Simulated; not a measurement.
Base system: HgS in the zinc blende structure (space group F-43m, No. 216).

```xyz
2
Lattice="0.0000 2.9958 2.9958 2.9958 0.0000 2.9958 2.9958 2.9958 0.0000" Properties=species:S:1:pos:R:3 pbc="T T T"
Hg     0.0000     0.0000     0.0000
S      1.4979     1.4979     1.4979
```

Cartesian axes are those of the cell as printed.

All numbers come from PBE, PAW, 420 eV (spin-orbit coupling left out).

Strains are applied to the cell and any free atomic positions relax; under biaxial strain the out-of-plane vector relaxes too.

One change was made to it. Results:

The energy is nearly the same; the pressure (mean of the normal stresses, compression positive) hardly moves (0.0 GPa against -0.1 GPa); the shortest interatomic distance goes up by 0.0023 Å to 2.597 Å.

Problem. Which of these changes matches the shifts?
A. biaxial strain −1.50 %, plane normal [001], relaxed out of plane
B. biaxial strain +0.50 %, plane normal [001], relaxed out of plane
C. biaxial strain +2.50 %, plane normal [001], relaxed out of plane
D. biaxial strain +2.00 %, plane normal [001], relaxed out of plane

Solution. B, biaxial strain +0.50 %, plane normal [001], relaxed out of plane. For comparison, the energy relative to the base in the other runs: biaxial strain +2.00 %, plane normal [001], relaxed out of plane gives +2.6 meV/atom; biaxial strain +2.50 %, plane normal [001], relaxed out of plane gives +4.1 meV/atom; biaxial strain −1.50 %, plane normal [001], relaxed out of plane gives +1.6 meV/atom.

A case with no gap was solved on a k-mesh chosen for an insulator, which is coarse for it. Stability against distortions was not tested. The final runs are not spin-polarised.
